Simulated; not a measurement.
Structure of liquid or glassy (it is in mid-quench) In₁₆Zn₈O₃₂ (periodic cell): The frame is taken from the quench, at a set temperature of 1035 K (mean kinetic temperature of the ramp that ends there 1178 K), run with the CHGNet potential and a short-range wall. O atoms were pushed apart under 1.9 Å during the dynamics, to hinder bonds among them. The volume is set by the preparation, not predicted. It is a model cell: composition and starting density were chosen by hand, and all elements were melted together. Levels lie close to the Fermi energy in this frame, and no moments were tried. The stretch lasted under a few ps.

```yaml
crystal:
  lattice:
    - [9.36749, 0.00000, 0.00000]
    - [0.00000, 9.36749, 0.00000]
    - [0.00000, 0.00000, 9.36749]
  atoms:
    - { symbol: In, position: [0.99009, 0.22773, 0.58123] }
    - { symbol: In, position: [0.49266, 0.21681, 0.95704] }
    - { symbol: In, position: [0.27404, 0.30149, 0.20166] }
    - { symbol: In, position: [0.93991, 0.36329, 0.16973] }
    - { symbol: In, position: [0.70393, 0.08029, 0.62865] }
    - { symbol: In, position: [0.32446, 0.59919, 0.97216] }
    - { symbol: In, position: [0.55320, 0.79537, 0.06370] }
    - { symbol: In, position: [0.59696, 0.69436, 0.71410] }
    - { symbol: In, position: [0.42105, 0.74713, 0.41477] }
    - { symbol: In, position: [0.16102, 0.25707, 0.86504] }
    - { symbol: In, position: [0.78751, 0.40433, 0.80244] }
    - { symbol: In, position: [0.58852, 0.37337, 0.42882] }
    - { symbol: In, position: [0.25233, 0.93154, 0.76094] }
    - { symbol: In, position: [0.35867, 0.14082, 0.47951] }
    - { symbol: In, position: [0.91072, 0.72664, 0.93798] }
    - { symbol: In, position: [0.06660, 0.68097, 0.24305] }
    - { symbol: Zn, position: [0.01563, 0.05624, 0.22880] }
    - { symbol: Zn, position: [0.66800, 0.13790, 0.20512] }
    - { symbol: Zn, position: [0.81507, 0.05036, 0.93817] }
    - { symbol: Zn, position: [0.30574, 0.98253, 0.12563] }
    - { symbol: Zn, position: [0.18471, 0.46219, 0.49331] }
    - { symbol: Zn, position: [0.97705, 0.66163, 0.63100] }
    - { symbol: Zn, position: [0.73133, 0.62203, 0.37000] }
    - { symbol: Zn, position: [0.86811, 0.89390, 0.45151] }
    - { symbol: O, position: [0.02385, 0.87190, 0.11264] }
    - { symbol: O, position: [0.35854, 0.34034, 0.43292] }
    - { symbol: O, position: [0.85430, 0.13993, 0.12661] }
    - { symbol: O, position: [0.51666, 0.31764, 0.14738] }
    - { symbol: O, position: [0.24614, 0.09017, 0.28750] }
    - { symbol: O, position: [0.60106, 0.58908, 0.52482] }
    - { symbol: O, position: [0.04961, 0.34692, 0.36561] }
    - { symbol: O, position: [0.06467, 0.80773, 0.78238] }
    - { symbol: O, position: [0.18908, 0.51598, 0.13746] }
    - { symbol: O, position: [0.04286, 0.44085, 0.67100] }
    - { symbol: O, position: [0.66373, 0.21727, 0.82448] }
    - { symbol: O, position: [0.75226, 0.43863, 0.29674] }
    - { symbol: O, position: [0.92845, 0.20083, 0.78890] }
    - { symbol: O, position: [0.89297, 0.50694, 0.99748] }
    - { symbol: O, position: [0.20156, 0.15855, 0.65208] }
    - { symbol: O, position: [0.93081, 0.71712, 0.41311] }
    - { symbol: O, position: [0.59642, 0.13903, 0.42794] }
    - { symbol: O, position: [0.34803, 0.39061, 0.87142] }
    - { symbol: O, position: [0.77536, 0.29548, 0.57617] }
    - { symbol: O, position: [0.80175, 0.62259, 0.73362] }
    - { symbol: O, position: [0.74461, 0.86639, 0.93473] }
    - { symbol: O, position: [0.97383, 0.05231, 0.43088] }
    - { symbol: O, position: [0.23056, 0.65938, 0.42460] }
    - { symbol: O, position: [0.59654, 0.77115, 0.28182] }
    - { symbol: O, position: [0.74282, 0.86889, 0.62059] }
    - { symbol: O, position: [0.37242, 0.74527, 0.78954] }
    - { symbol: O, position: [0.33309, 0.75597, 0.14995] }
    - { symbol: O, position: [0.08880, 0.22981, 0.06845] }
    - { symbol: O, position: [0.28804, 0.06479, 0.93488] }
    - { symbol: O, position: [0.55154, 0.61493, 0.94890] }
    - { symbol: O, position: [0.40142, 0.93286, 0.58314] }
    - { symbol: O, position: [0.51910, 0.02693, 0.10051] }
```

Method: PBE, scalar-relativistic without spin-orbit coupling (plane waves to 420 eV, PAW). Sampling: the zone centre alone; Fermi-Dirac width 0.1 eV; no spin polarisation. One k-point is coarse where levels lie close to the Fermi energy, as here: forces can move by some tenths of an eV/Å on a denser mesh.

Question: What static pressure (without the ions' kinetic part) does the frame have on this sampling and cutoff?

Answer: 0.41 GPa

Question: What forces act on the atoms?

Answer: 
```
atom     Fx     Fy     Fz
----  -----  -----  -----
In1    1.21   0.67  -2.61
In2   -1.45  -0.18  -0.58
In3   -0.17   1.14   0.28
In4   -1.10   0.57   0.17
In5   -0.88   1.34  -0.20
In6   -0.04  -0.52  -0.70
In7    0.92   1.93   1.06
In8   -1.20   1.78   1.86
In9    0.69   0.99  -0.20
In10  -0.39   0.36  -1.58
In11   1.85  -0.18  -0.43
In12   0.73  -0.86   0.17
In13  -0.33  -0.36  -1.06
In14  -0.23  -4.91   1.51
In15   1.00   0.13  -0.37
In16   2.58   0.75  -0.18
Zn17   0.81  -0.41  -0.20
Zn18  -1.31  -0.10   1.06
Zn19   0.86   1.56  -0.28
Zn20   0.01  -1.30  -0.10
Zn21  -0.45   0.36   0.25
Zn22   1.02  -0.29  -0.04
Zn23   0.89   1.78  -0.85
Zn24  -0.84   0.59   0.73
O25    0.02  -1.52   0.55
O26    0.25   3.48  -0.73
O27   -1.67   0.42   0.15
O28   -0.97   0.01   1.37
O29   -0.13   0.01  -0.06
O30   -1.99  -0.76  -0.77
O31    0.94   0.19   0.08
O32   -0.84  -0.92  -0.45
O33   -0.54  -0.54  -0.10
O34    0.95   0.88  -0.68
O35   -0.89  -0.99   0.35
O36    0.49  -0.33  -0.84
O37    0.39  -0.97   2.49
O38   -0.20  -0.15  -0.22
O39    0.14  -0.48   0.29
O40   -0.52  -2.33   0.27
O41   -0.72   0.06  -0.48
O42   -0.46  -0.77   0.47
O43   -1.20   0.63   0.23
O44    0.69  -1.13   1.22
O45   -1.14  -0.17   0.24
O46   -0.15   0.77   0.35
O47   -1.50  -0.90   0.32
O48    1.05  -0.32   0.81
O49   -0.47   0.37  -0.27
O50    0.65  -0.81   0.44
O51    0.22   1.44  -0.59
O52    1.35   0.50   0.87
O53    0.43   0.61  -0.50
O54    0.77  -0.91  -0.95
O55    0.16   0.29  -1.26
O56    0.64  -0.49  -0.35
```
(forces in eV/Å)
